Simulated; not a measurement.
```yaml
crystal:
  lattice:
    - [14.50000, 0.00000, 0.00000]
    - [0.00000, 14.50000, 0.00000]
    - [0.00000, 0.00000, 3.13844]
  atoms:
    - { symbol: Nb, position: [0.39896, 0.39896, 0.50000] }
    - { symbol: Nb, position: [0.39896, 0.60104, 0.50000] }
    - { symbol: Nb, position: [0.50000, 0.50000, 0.00000] }
    - { symbol: Nb, position: [0.60104, 0.39896, 0.50000] }
    - { symbol: Nb, position: [0.60104, 0.60104, 0.50000] }
```

All values below come from PBE (plane waves to 420 eV, PAW). Mesh 1×1×20. No spin polarisation, so a magnetic state wasn't tested. It repeats along c; a and b span vacuum. A model structure. It keeps the symmetry and period of its start, so it need not be a minimum against all distortions. Values not marked SOC lack spin–orbit coupling. Buckling under compression is shut out by symmetry and the short period.

Task: Say what this body is, and give its properties.

Result: Bare Nb wire along [100], 5 atoms a period. An idealised model, cut from the bulk lattice.
```
Item                                                           Result
-----------------------------------------------  --------------------
largest distance between nuclei across the axis                4.14 Å
energy over the bulk Nb                                +2209 meV/atom
PBE gap                                          none (under 0.01 eV)
work function (PBE)                                           3.33 eV
axial stiffness dF/dε                                           38 nN
```
